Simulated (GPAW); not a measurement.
A user runs GPAW on a (001) slab of Sc (cut from a parent of space group no. 194; 2 atoms in the cell) and asks whether the run is sound. The aim is a self-consistent single point with DFT PBE, plane waves, GPAW PAW datasets PBE (gpaw-data 1.0.1).

Cell that was meant: a = 3.2300 Å, b = 3.2300 Å, c = 18.6663 Å, α = 90.00°, β = 90.00°, γ = 120.00°.

Part of the input:

```python

calc = GPAW(mode=PW(800),
            xc='PBE',
            occupations=FermiDirac(0.1),
            nbands=-8,
            convergence={'forces': 0.001},
            symmetry={'symmorphic': False, 'tolerance': 0.0005},
```

Output (repeated stretches shortened):

```
Input parameters:
  convergence: {forces: 0.001}
  maxiter: 100
  mode: {ecut: 800.0,
         name: pw}
  nbands: -8
   [... lines left out ...]
   1 Sc     1.615003    0.932421   10.666297    ( 0.0000,  0.0000,  0.0000)

Unit cell:
           periodic     x           y           z      points  spacing
  1. axis:    yes    3.230003    0.000000    0.000000    24     0.1166
  2. axis:    yes   -1.615002    2.797265    0.000000    24     0.1166
  3. axis:    yes    0.000000    0.000000   18.666300   125     0.1493

  Lengths:   3.230003   3.230004  18.666300
  Angles:   90.000000  90.000000 120.000005

Effective grid spacing dv^(1/3) = 0.1328
     iter     time        total  log10-change:
                         energy   eigst   dens  force
iter:   1 --:--:--   -13.794424
iter:   2 --:--:--   -13.720593   +0.10  -1.11
iter:   3 --:--:--   -13.495034   -0.08  -1.13
iter:   4 --:--:--   -13.159700   -0.42  -1.21
iter:   5 --:--:--   -13.170862   -0.85  -1.56
iter:   6 --:--:--   -13.163502   -1.16  -1.62
iter:   7 --:--:--   -13.166232c  -1.45  -1.80
iter:   8 --:--:--   -13.163413c  -1.97  -2.54
iter:   9 --:--:--   -13.164527c  -2.04  -2.59
iter:  10 --:--:--   -13.167204c  -2.41  -2.66
   [... lines left out ...]
iter:  15 --:--:--   -13.169213c  -4.11  -4.03c
iter:  16 --:--:--   -13.169133c  -4.39  -4.07c
iter:  17 --:--:--   -13.169108c  -4.60  -4.11c
iter:  18 --:--:--   -13.169090c  -4.77  -4.17c
iter:  19 --:--:--   -13.169133c  -4.77  -4.20c
   [... 34 lines left out ...]
iter:  54 --:--:--   -13.169191c  -7.20  -6.01c
iter:  55 --:--:--   -13.169192c  -7.30  -6.07c
iter:  56 --:--:--   -13.169192c  -7.39  -6.28c
iter:  57 --:--:--   -13.169192c  -7.14  -6.42c
iter:  58 --:--:--   -13.169193c  -7.80c -6.50c
iter:  59 --:--:--   -13.169192c  -7.81c -6.62c -4.66c
Converged after 59 iterations.

Dipole moment: (-0.000000, 0.000000, -0.000000) |e|*Ang

Energy contributions relative to reference atoms: (reference = -41577.766241)

Kinetic:        +11.445950
Potential:      -17.551799
External:        +0.000000
XC:              -7.232459
Entropy (-ST):   -0.334663
Local:           +0.336447
SIC:             +0.000000
--------------------------
Free energy:    -13.336524
Extrapolated:   -13.169192

 Band  Eigenvalues  Occupancy
   [... 19 lines left out ...]

Fermi level: -1.52121

Gap: 0.140 eV
Transition (v -> c):
  (s=0, k=0, n=10, [0.00, 0.00, 0.00]) -> (s=0, k=0, n=11, [0.00, 0.00, 0.00])
No difference between direct/indirect transitions
Energy (eV): -13.169192

Forces in eV/Ang:
  0 Sc    0.00000    0.00000   -3.58620
  1 Sc   -0.00000    0.00000    3.58620

Stress tensor:
     0.013696     0.000000     0.000000
     0.000000     0.013696     0.000000
     0.000000     0.000000    -0.056695
Stress (GPa, Voigt): [ 2.1943  2.1943 -9.0835  0.      0.      0.    ]
```

Problem. Is anything amiss in this input, and did it matter?

Solution. The run is not sound. The fault is a single k-point for a small metallic cell. One k-point cannot sample the Fermi surface of a small cell. To fix it, use a converged k-point mesh. The run converged in 59 iterations without an error; against the sound input the free energy goes down by 2.69 eV/atom and the largest force goes from 0.405 to 3.586 eV/Å.

The sound input it was made from differs as follows (other fixes are possible):
```diff
+            kpts=(13, 13, 1),
```

With that input, the run converged in 32 iterations: free energy E − TS (from the program's reference atoms) -7.9560 eV; Fermi level (on the code's own zero) -0.78 eV; pressure averaged over the cell with its vacuum -0.42 GPa; largest force (vector length) 0.405 eV/Å (DFT PBE, plane waves, GPAW PAW datasets PBE (gpaw-data 1.0.1)).

On the sound input: the starting cell comes from a database of computed structures (which also holds hypothetical and non-ambient phases and stackings), without a prior relaxation at this level. The slab is cut from that crystal, and its faces are unrelaxed. Its lattice was rescaled in the plane by a random factor within 2.5 % of one. The gap of 0.140 eV in the log above is only a spacing of levels at the single k-point; with the 13 × 13 × 1 mesh the program reports no gap.
